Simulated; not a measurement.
BeTe, response to strain and stress

Base system: BeTe in the zinc blende structure (space group F-43m, No. 216; a = 5.664 Å). Axes: x, y, z lie along the cube axes.

Strains are applied to the cell and any free atomic positions relax; under biaxial strain the out-of-plane vector relaxes too; under stress the whole cell relaxes.

Level of theory: plane-wave PAW DFT at the PBE level (unnamed code 420 eV), without spin-orbit coupling, earlier PAW set.

Candidates:
(a) uniaxial stress, 0.5 GPa tension along z
(b) biaxial strain −4.29 %, plane normal [001], relaxed out of plane
(c) uniaxial strain ε_xx = +5.09 %
(d) biaxial strain −1.04 %, plane normal [001], relaxed out of plane

Before the change:

| Quantity | Value |
|---|---|
| Band gap | 2.03 eV |

Task: Order them by band gap, highest first.

Result: (a) uniaxial stress, 0.5 GPa tension along z (2.00 eV), (c) uniaxial strain ε_xx = +5.09 % (1.95 eV), (d) biaxial strain −1.04 %, plane normal [001], relaxed out of plane (1.92 eV), (b) biaxial strain −4.29 %, plane normal [001], relaxed out of plane (1.56 eV)

With Te present, leaving out spin-orbit coupling can change the band edges. Beyond what the load breaks, stability against distortions was not tested.
